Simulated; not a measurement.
**TO(Γ) frequency of zinc-blende InN (metastable phase) at several levels of theory**

No measured value is used here.

| level (code) | value (cm⁻¹) | cell (Å³/atom) |
|---|---|---|
| LDA | 468 | 15.07 |
| PBE | 433 | 16.09 |
| PBEsol | 454 | 15.50 |

LDA, PBE, PBEsol: the solid has no gap at this level, which affects its response. Each level is taken at its own relaxed cell. The program's density-functional and Hartree–Fock values are scalar-relativistic unless marked +SOC, with PAW data made under PBE.

The program is a first-principles code.
